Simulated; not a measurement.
Cell of (Ge)7/(CdS)7 zinc blende (110) superlattice on GaAs (CdS held in this type, which need not be the stable form) (the substrate's cell is 0.1 % off cubic on its mesh, so the two in-plane strains differ), relaxed at this level with a, b, angles of the cell held:

```xyz
28
Lattice="4.0642 0.0000 0.0000 0.0000 5.7418 0.0000 0.0000 0.0000 29.4414" Properties=species:S:1:pos:R:3 pbc="T T T"
Ge     0.0000    -0.1255     0.0877
Ge     2.0321     1.2829    -0.0054
Ge     2.0321     2.5941     2.0855
Ge     0.0000     4.0299     2.0407
Ge     0.0000    -0.2574     4.0881
Ge     2.0321     1.1834     4.1192
Ge     2.0321     2.6114     6.1458
Ge     0.0000     4.0542     6.1458
Ge     0.0000    -0.2574     8.2035
Ge     2.0321     1.1834     8.1724
Ge     2.0321     2.5941    10.2061
Ge     0.0000     4.0299    10.2510
Ge     0.0000    -0.1255    12.2040
Ge     2.0321     1.2829    12.2971
Cd     2.0321     2.9207    14.3012
S      0.0000     4.5416    14.3238
Cd     0.0000     0.2311    16.5151
S      2.0321     1.7366    16.5748
Cd     2.0321     3.0946    18.7249
S      0.0000     4.6114    18.6856
Cd     0.0000     0.2093    20.8665
S      2.0321     1.7267    20.8665
Cd     2.0321     3.0946    23.0082
S      0.0000     4.6114    23.0474
Cd     0.0000     0.2311    25.2180
S      2.0321     1.7366    25.1582
Cd     2.0321     2.9207    27.4318
S      0.0000     4.5416    27.4093
```

Method: PBE (plane waves to 420 eV, PAW). Scalar-relativistic, without spin–orbit coupling. Its k-point mesh 8×6×1, Fermi–Dirac width 0.01 eV.

Problem. Give the plane-averaged electrostatic potential energy of an electron along the normal (the smooth PAW potential), about its mean over the cell.

Solution. 
| z (Å) | V (eV) |
|---|---|
| 0.000 | -3.55 |
| 0.294 | -2.76 |
| 0.442 | -1.70 |
| 0.736 | 1.02 |
| 1.030 | 2.78 |
| 1.178 | 2.46 |
| 1.472 | -0.02 |
| 1.766 | -2.54 |
| 1.914 | -3.33 |
| 2.208 | -3.34 |
| 2.503 | -1.39 |
| 2.650 | -0.02 |
| 2.944 | 2.53 |
| 3.239 | 2.43 |
| 3.386 | 1.25 |
| 3.680 | -1.54 |
| 3.975 | -3.41 |
| 4.122 | -3.63 |
| 4.416 | -2.43 |
| 4.711 | 0.16 |
| 4.858 | 1.58 |
| 5.152 | 2.90 |
| 5.447 | 1.06 |
| 5.594 | -0.37 |
| 5.888 | -2.80 |
| 6.183 | -3.63 |
| 6.330 | -3.20 |
| 6.624 | -1.06 |
| 6.919 | 1.74 |
| 7.066 | 2.71 |
| 7.360 | 2.18 |
| 7.655 | -0.55 |
| 7.949 | -2.91 |
| 8.096 | -3.52 |
| 8.391 | -3.10 |
| 8.685 | -0.88 |
| 8.832 | 0.54 |
| 9.127 | 2.78 |
| 9.421 | 2.03 |
| 9.568 | 0.70 |
| 9.863 | -2.01 |
| 10.157 | -3.55 |
| 10.304 | -3.55 |
| 10.599 | -1.99 |
| 10.893 | 0.69 |
| 11.041 | 2.00 |
| 11.335 | 2.60 |
| 11.629 | 0.31 |
| 11.777 | -1.06 |
| 12.071 | -3.15 |
| 12.365 | -3.40 |
| 12.513 | -2.71 |
| 12.807 | -0.24 |
| 13.101 | 2.55 |
| 13.249 | 3.22 |
| 13.543 | 2.22 |
| 13.837 | -0.46 |
| 13.985 | -1.54 |
| 14.279 | -2.47 |
| 14.573 | -1.87 |
| 14.721 | -0.98 |
| 15.015 | 1.85 |
| 15.310 | 3.97 |
| 15.457 | 4.15 |
| 15.751 | 2.74 |
| 16.046 | -0.12 |
| 16.193 | -1.35 |
| 16.487 | -2.47 |
| 16.782 | -1.96 |
| 16.929 | -1.13 |
| 17.223 | 1.64 |
| 17.518 | 3.92 |
| 17.665 | 4.09 |
| 17.959 | 2.38 |
| 18.254 | -0.54 |
| 18.401 | -1.57 |
| 18.695 | -2.41 |
| 18.990 | -1.69 |
| 19.137 | -0.68 |
| 19.431 | 2.17 |
| 19.726 | 3.94 |
| 19.873 | 3.88 |
| 20.167 | 1.86 |
| 20.462 | -0.97 |
| 20.609 | -1.88 |
| 20.903 | -2.47 |
| 21.198 | -1.48 |
| 21.345 | -0.35 |
| 21.639 | 2.55 |
| 21.934 | 4.00 |
| 22.228 | 2.80 |
| 22.375 | 1.46 |
| 22.670 | -1.24 |
| 22.964 | -2.39 |
| 23.111 | -2.34 |
| 23.406 | -1.11 |
| 23.700 | 1.64 |
| 23.848 | 3.03 |
| 24.142 | 4.09 |
| 24.436 | 2.39 |
| 24.584 | 0.87 |
| 24.878 | -1.60 |
| 25.172 | -2.49 |
| 25.320 | -2.35 |
| 25.614 | -0.78 |
| 25.908 | 2.09 |
| 26.056 | 3.28 |
| 26.350 | 4.14 |
| 26.644 | 2.56 |
| 26.792 | 1.09 |
| 27.086 | -1.48 |
| 27.380 | -2.46 |
| 27.528 | -2.38 |
| 27.822 | -1.05 |
| 28.117 | 1.61 |
| 28.264 | 2.72 |
| 28.558 | 2.99 |
| 28.853 | 0.50 |
| 29.000 | -0.95 |
| 29.294 | -3.12 |
